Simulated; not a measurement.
Consider a 32-atom cell of Zn(Ge,Sn)P2 started in the chalcopyrite structure, site fractions Ge 0.500, Sn 0.500, short-range order 0.00 in the first shell of the mixed sites (0 is random, a negative value favours unlike neighbours), space group P2_1 at the end. Its start:

```yaml
crystal:
  lattice:
    - [11.21860, 0.00000, -0.00077]
    - [0.00000, 5.60919, 0.00000]
    - [-0.00077, 0.00000, 11.15027]
  atoms:
    - { symbol: Zn, position: [0.00246, 0.99869, 0.99763] }
    - { symbol: Zn, position: [0.49730, 0.00107, 0.00257] }
    - { symbol: Zn, position: [0.24178, 0.49535, 0.50284] }
    - { symbol: Zn, position: [0.75767, 0.50328, 0.49724] }
    - { symbol: Zn, position: [0.99754, 0.49869, 0.25237] }
    - { symbol: Zn, position: [0.50270, 0.50107, 0.24743] }
    - { symbol: Zn, position: [0.24233, 0.00328, 0.75276] }
    - { symbol: Zn, position: [0.75822, 0.99535, 0.74716] }
    - { symbol: Ge, position: [0.99740, 0.00090, 0.50253] }
    - { symbol: Sn, position: [0.50221, 0.99839, 0.49764] }
    - { symbol: Ge, position: [0.24681, 0.50246, 0.99732] }
    - { symbol: Sn, position: [0.75250, 0.49748, 0.00174] }
    - { symbol: Sn, position: [0.24750, 0.99748, 0.24826] }
    - { symbol: Ge, position: [0.75319, 0.00246, 0.25268] }
    - { symbol: Sn, position: [0.49779, 0.49839, 0.75236] }
    - { symbol: Ge, position: [0.00260, 0.50090, 0.74747] }
    - { symbol: P, position: [0.12011, 0.24671, 0.62577] }
    - { symbol: P, position: [0.64152, 0.25371, 0.62480] }
    - { symbol: P, position: [0.37919, 0.72945, 0.11587] }
    - { symbol: P, position: [0.88283, 0.77068, 0.13404] }
    - { symbol: P, position: [0.36325, 0.23649, 0.88453] }
    - { symbol: P, position: [0.88717, 0.24040, 0.86501] }
    - { symbol: P, position: [0.63675, 0.73649, 0.36547] }
    - { symbol: P, position: [0.11283, 0.74040, 0.38499] }
    - { symbol: P, position: [0.11717, 0.27068, 0.11596] }
    - { symbol: P, position: [0.62081, 0.22945, 0.13413] }
    - { symbol: P, position: [0.35848, 0.75371, 0.62520] }
    - { symbol: P, position: [0.87989, 0.74671, 0.62423] }
    - { symbol: P, position: [0.87714, 0.24408, 0.37550] }
    - { symbol: P, position: [0.37307, 0.28087, 0.37443] }
    - { symbol: P, position: [0.12286, 0.74408, 0.87450] }
    - { symbol: P, position: [0.62693, 0.78087, 0.87557] }
```

The mixing enthalpy is taken against the end members in the chalcopyrite type (which need not be the stable form of SnZnP2), relaxed in the same cell and mesh.

All values below come from PBE (plane waves to 420 eV, PAW). Scalar-relativistic, without spin–orbit coupling. Its k-point mesh 2×4×2, Fermi–Dirac width 0.01 eV.

| end member | weight | volume per atom (Å³) | PBE gap (eV) |
|---|---|---|---|
| ZnGeP2 | 0.500 | 20.51 | 1.14 |
| SnZnP2 | 0.500 | 23.24 | 0.67 |

Question: Predict the alloy's volume, bond lengths, mixing enthalpy and gap.

Answer: 
- volume per atom: 21.85 Å³
- P–Zn bonds: 2.393 Å on average, from 2.378 to 2.411 (32)
- Ge–P bonds: 2.375 Å on average, from 2.359 to 2.391 (16)
- P–Sn bonds: 2.532 Å on average, from 2.517 to 2.546 (16)
- mixing enthalpy per site of the mixed sublattice: 28 meV
- departure of the mean lattice parameter from Vegard's line: under 0.15 %, inside the noise of the relaxations
- PBE gap over the mesh and listed points off it: 0.85 eV
- gap bowing from this cell (PBE): 0.2 eV
